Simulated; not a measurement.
Start from C (space group R-3, No. 148; a = 6.318 Å, c = 3.846 Å (hexagonal axes); a hypothetical phase, not in the database extracts checked).

Levels (PAW): PBEsol (420 eV, without spin-orbit coupling); HSE06 (420 eV, no spin-orbit coupling).

The geometry is relaxed with PBEsol.

- PBEsol band gap = 3.33 eV

With HSE06 at the same geometry, the band gap rises by 1.26 eV (3.33 eV → 4.59 eV).

Single points use the geometry relaxed with PBEsol. The hybrid gap comes from the SCF mesh plus the semilocal run's edge points and a few special points and is an upper bound. No phonon test of stability was made.
